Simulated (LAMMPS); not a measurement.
MD of CeO2 (fluorite) at zero pressure over temperature, 324 atoms; each row names its start.

Level of theory: classical MD, Buckingham potential of Lewis and Catlow, J. Phys. C 18, 1149 (1985), first set, used with rigid ions (no shells), PPPM sums, short-range terms cut at 10 Å, modified for these runs by an r^-4 repulsive force inside the short-range force's maximum (LAMMPS).

| T (K), start | state | volume | enthalpy | first peak of g(r), Ce-O | coordination number of Ce by O |
|---|---|---|---|---|---|
| 100, crystal | crystal; no diffusion seen in 21 ps | 13.600 ± 0.005 Å³/atom | -34.1759 ± 0.0001 eV/atom | 2.31 Å, height 10.4 | 8.0 (counted to 3.22 Å) |
| 200, crystal | crystal; no diffusion seen in 21 ps | 13.630 ± 0.010 Å³/atom | -34.1499 ± 0.0002 eV/atom | 2.35 Å, height 9.7 | 8.00 (counted to 3.30 Å) |
| 300, crystal | crystal; no diffusion seen in 21 ps | 13.663 ± 0.004 Å³/atom | -34.1240 ± 0.0004 eV/atom | 2.35 Å, height 9.2 | 8.00 (counted to 3.34 Å) |
| 1220, crystal | crystal; no diffusion seen in 21 ps | 14.025 ± 0.003 Å³/atom | -33.879 ± 0.001 eV/atom | 2.30 Å, height 5.0 | 8.00 (counted to 3.58 Å) |
| 1620, crystal | crystal; no diffusion seen in 21 ps | 14.185 ± 0.005 Å³/atom | -33.773 ± 0.002 eV/atom | 2.27 Å, height 4.7 | 8.00 (counted to 3.50 Å) |
| 2020, crystal | crystal; no diffusion seen in 21 ps | 14.352 ± 0.005 Å³/atom | -33.662 ± 0.002 eV/atom | 2.26 Å, height 4.5 | 8.00 (counted to 3.54 Å) |
| 2430, crystal | crystal; no diffusion seen in 21 ps | 14.514 ± 0.003 Å³/atom | -33.548 ± 0.002 eV/atom | 2.22 Å, height 4.0 | - |
| 2840, crystal | crystal; no diffusion seen in 21 ps | 14.688 ± 0.006 Å³/atom | -33.437 ± 0.002 eV/atom | 2.24 Å, height 4.0 | 7.98 (counted to 3.54 Å) |
| 3240, crystal | solid, atoms far off their sites on average but no jump in volume or enthalpy and a box still cubic; no diffusion seen in 21 ps | 14.853 ± 0.003 Å³/atom | -33.322 ± 0.001 eV/atom | 2.19 Å, height 3.7 | - |

Measured melting point: 2753 K (chemicals 1.5.2 (Python package), Misc/Physical Constants of Inorganic Compounds.csv; one source, unchecked).

Caution: the potential ionic pair potential lewis1985a is fitted to static crystal properties with a polarisable anion, which is rigid here.

Caution (rows 1220, crystal; 1620, crystal; 2020, crystal; 2430, crystal; 2840, crystal; 3240, crystal): a run this short can hold a crystal over, or a liquid under, the potential's own melting point, which these runs don't give.

Caution (row 2430, crystal): enthalpy drifts during the constant-pressure average, though its mean lies in line with the neighbouring rows; fluctuation values are void.

From the crystal rows between 100 and 300 K, estimate the mean linear expansion coefficient and the heat capacity. The slope of ln V over three gives 7.7 × 10^-6 /K, and dH/dT = 3.0 kB/atom. At 100 K the box averages 16.37 × 16.44 × 16.37 Å, slightly off cubic, and the first Ce-O peak is hardly higher than at 300 K, though weaker thermal motion alone would sharpen it much more. Both suggest that this rigid-ion model distorts the fluorite structure when cold, which real CeO2 doesn't do. The expansion coefficient is thus a mean over the axes of the model's distorted crystal, not a value for ideal fluorite. Nuclei are classical here, so the heat capacity stays near 3 kB/atom, where a real crystal's falls off below its Debye temperature.

States go by the mean squared displacement: a species diffuses where it passes 1.5 Å², still rises and gives D over 1e-6 cm²/s; a crystal is flagged as off its structure where atoms lie 0.35 Å off their sites on average, which strong thermal vibration can also do, or where a cubic box changes its shape by 3 %, or the axial ratios of another lie 8 % off the starting cell's, which the potential's own relaxation can also do.

The ± values are statistical; the model's systematic error is not in them.
